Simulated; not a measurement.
Structure of liquid or glassy (it is in mid-quench) Hf$_{18}$O$_{39}$Y$_{2}$ (periodic cell): The frame is taken from the quench, at a set temperature of 2392 K (mean kinetic temperature of the ramp that ends there 2575 K), run with the CHGNet potential and a short-range wall. O atoms were pushed apart under 1.9 Å during the dynamics, to hinder bonds among them. The volume is set by the preparation, not predicted. It is a model cell: composition and starting density were chosen by hand, and all elements were melted together. The stretch lasted under a few ps.

```xyz
59
Lattice="9.1761 0.0000 0.0000 0.0000 9.1761 0.0000 0.0000 0.0000 9.1761" Properties=species:S:1:pos:R:3 pbc="T T T"
Hf     3.6016     4.8777     6.6604
Hf     6.2613     7.5147     6.7934
Hf     3.3198     7.1257     4.5850
Hf     9.1266     7.8843     2.5418
Hf     2.8575     1.5298     7.4431
Hf     2.7016     2.9329     3.9324
Hf     6.0076     8.7928     0.5204
Hf     6.8018     3.2260     6.9487
Hf     6.5137     5.3324     4.1014
Hf     2.8707     0.0641     1.9353
Hf     8.2314     4.9506     9.0850
Hf     5.1214     1.0574     5.0741
Hf     2.3911     4.3385     0.5772
Hf     5.8555     2.5947     1.7764
Hf     0.3003     5.6323     5.3536
Hf     5.3288     5.9557     1.1248
Hf     0.1729     1.6394     0.5660
Hf     8.7904     2.4237     3.9206
O      3.0655     4.9678     4.9334
O      8.0746     2.6531     2.3126
O      6.4939     3.7638     8.8995
O      3.7936     6.9425     6.5375
O      7.5384     8.7415     8.3374
O      4.0632     7.8315     0.7387
O      2.7138     2.0060     5.4405
O      1.4200     0.0416     7.4070
O      4.6219     1.0178     1.2173
O      8.5783     2.3327     7.9605
O      0.9969     8.9681     0.9728
O      7.0440     1.3195     5.4687
O      8.4716     4.8024     7.1401
O      7.2101     7.3959     1.8934
O      6.4239     4.4460     2.3376
O      4.9677     6.2878     3.3720
O      3.8737     8.9584     3.9582
O      0.9651     6.1666     0.4229
O      3.5288     3.7879     1.9763
O      0.4339     3.7199     0.8385
O      1.4851     7.2311     5.1973
O      7.3659     0.9484     1.1980
O      2.1796     1.8660     0.0995
O      8.1953     7.4549     6.0326
O      1.5444     5.9362     7.1420
O      1.5657     2.0302     2.6834
O      5.5637     8.2298     5.1827
O      0.8407     4.0720     4.0169
O      8.7710     0.3847     3.8657
O      8.2210     6.2501     3.8043
O      6.5608     6.3033     8.9174
O      2.4522     3.6247     7.8296
O      2.0516     7.3206     2.8038
O      4.8953     8.7163     7.7720
O      3.9177     5.6393     9.1554
O      4.7185     2.3838     6.8585
O      4.9594     2.5015     3.5688
O      7.5513     3.9988     4.9487
O      5.5889     5.0011     6.6152
Y      8.6237     0.2276     6.7653
Y      2.4844     7.2633     8.3224
```

Computed with PBE, scalar-relativistic without spin-orbit coupling (plane waves to 420 eV, PAW). Sampling: the zone centre alone; Fermi-Dirac width 0.1 eV; no spin polarisation.

What static pressure (without the ions' kinetic part) does the frame have on this sampling and cutoff?

2.88 GPa

Give the DFT forces beside those of the CHGNet potential, and the mean absolute difference of the components.


```
atom     Fx     Fy     Fz  Fx CHGNet  Fy CHGNet  Fz CHGNet
----  -----  -----  -----  ---------  ---------  ---------
Hf1   -0.85   0.30   4.79      -0.13       0.13       4.59
Hf2   -0.45  -2.05   2.20      -0.40      -1.85       1.83
Hf3    0.23   0.17  -1.94       1.29       0.26      -1.76
Hf4   -1.08  -0.09   1.48      -0.92       0.29       1.44
Hf5   -0.13   0.51   1.74      -0.47       0.04       1.14
Hf6    0.69   7.00  -6.26       0.50       6.69      -6.11
Hf7    1.82  -0.52  -0.81       1.21      -0.90      -0.83
Hf8    0.66   0.72  -0.23       0.81       0.95      -0.11
Hf9   -0.50   2.69  -1.42      -0.59       3.02      -1.23
Hf10   0.31  -1.80   0.52       0.34      -1.48      -0.01
Hf11   2.81   1.33  -0.59       2.19       0.64      -0.78
Hf12  -0.14  -1.17   0.56      -0.28      -0.70       0.48
Hf13  -3.66  -0.01  -1.72      -3.20      -0.33      -1.43
Hf14   1.98  -0.70  -1.14       2.00      -0.26      -0.85
Hf15   0.85   1.95   2.81      -0.17       1.16       2.19
Hf16   0.35  -0.03   5.02       0.71       0.19       4.75
Hf17  -1.59   2.25   0.67      -1.43       2.28       0.40
Hf18   0.06  -1.27   2.12       0.21      -1.03       1.97
O19   -0.51  -1.53  -4.06      -0.73      -1.44      -3.97
O20   -1.76   1.20  -1.60      -2.13       0.76      -1.95
O21   -0.39  -1.37   1.41      -0.23      -1.35       1.08
O22    1.14  -1.27   0.09       0.72      -1.25       0.08
O23   -1.92  -0.75  -0.67      -2.06      -0.99      -0.78
O24    0.57   0.75   2.92       0.20       1.00       3.19
O25   -0.28  -3.48   4.40      -0.17      -3.65       4.71
O26    2.47   1.05   0.13       2.79       1.05       0.06
O27    0.25   1.16   0.51       0.39       0.89       0.47
O28   -0.86  -1.37  -0.73      -0.85      -1.28      -0.51
O29   -0.15  -0.57   1.73       0.06      -0.65       1.89
O30   -0.04   2.29   1.07      -0.50       2.26       0.98
O31   -1.32  -0.40   0.86      -1.32      -0.37       0.59
O32   -0.70   1.29  -1.17      -0.41       1.35      -1.15
O33   -0.57   1.31  -1.37      -0.72       0.98      -1.45
O34   -1.70   0.39  -0.69      -1.85       0.25      -0.75
O35   -2.05   3.15  -2.81      -2.18       2.67      -2.60
O36   -0.93  -1.10   0.85      -0.66      -0.93       0.82
O37    1.69  -0.27   0.91       1.50       0.00       0.67
O38   -0.15  -0.12  -0.59      -0.35       0.33      -0.71
O39   -1.15   0.00  -1.38      -1.00      -0.04      -0.82
O40   -2.27  -0.01  -0.61      -1.99       0.53       0.00
O41    0.85  -0.91   1.27       0.85      -0.87       1.26
O42   -2.08  -1.22   0.90      -1.96      -1.36       0.82
O43    0.79  -2.44  -1.07       0.16      -2.56      -1.99
O44   -0.33  -2.55  -0.14      -0.35      -2.90      -0.11
O45    1.28   0.63  -0.04       1.26       0.58       0.19
O46    1.10  -0.64   1.26       1.01      -0.26       1.34
O47    1.40  -1.58  -1.38       1.58      -1.92      -1.34
O48    1.07   0.35  -0.50       1.40       0.42      -0.23
O49    0.98   1.16  -1.68       1.35       1.14      -1.54
O50    1.14  -0.77  -1.27       1.33      -0.29      -1.08
O51   -0.03   2.20  -1.25      -0.59       2.02      -0.83
O52    0.85   1.88   0.44       1.29       1.91       0.42
O53   -3.09  -2.48  -2.91      -3.03      -2.83      -2.86
O54    1.86  -0.57  -0.81       1.80      -0.50      -0.75
O55    0.05  -1.31   1.91       0.02      -1.38       1.81
O56    1.17  -3.92   2.02       1.12      -4.20       2.13
O57    2.29   0.31  -1.69       1.88       0.12      -1.56
Y58    1.51   0.06  -2.33       1.33       0.63      -2.12
Y59   -1.58   2.13   0.28      -0.63       3.04       0.91
```
(forces in eV/Å)
Mean absolute difference 0.244 eV/Å against an r.m.s. DFT component of 1.72 eV/Å.
